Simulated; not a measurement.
We look at the surface energy of the W(110) slab, the mean of its two faces. Reaction: 20 W (bcc) → cell A.

A: a slab of W (bcc, Im-3m) cut along (110), 20 atoms, oblique cell of 6.37 × 5.51 Å (28.7 Å²), symmetry Cmmm within 0.02 Å, 8.9 Å thick under 16 Å of vacuum, in-plane vectors held at the crystal's; planes from bottom to top: W4 × 5; all atoms within 0.5 Å of the crystal's sites, so no reconstruction; spin state with PBE: run without spin.

The program with PAW potentials; structures come from PBE relaxations, nuclei static, no net charge. The program runs with its PAW set soft_1. Other levels take these structures. The lattices are those relaxed with PBE, so at other levels the solids can be strained, which adds to the spread. Larger cells are relaxed from a start prepared with the learned potential CHGNet till forces fall under 0.03 eV/Å, which some starts already meet. A dispersion term (D3(BJ), or D4 for r2SCAN) was computed beside these levels and is taken off wherever the name lacks it. Space groups of crystals are read within 0.01 Å. Spin-orbit coupling is left out.

Measured surface energy, not of this face alone: 3.27 J/m² (averaged over many facets (from liquid surface tension); sources disagree; as tabulated in arXiv:1904.00263). It is no value for one ideal face, so it sets the scale and ranks no level.

**Question.** What do the levels (PBE, RPBE, r2SCAN) give beside the measured value?

**Answer.** 
```csv
Functional,computed (J/m²),computed less measured
PBE,3.29,0.02
RPBE,3.11,-0.16
r2SCAN,3.57,0.30
```

The levels shown span 0.46 J/m², from RPBE (3.11) to r2SCAN (3.57).
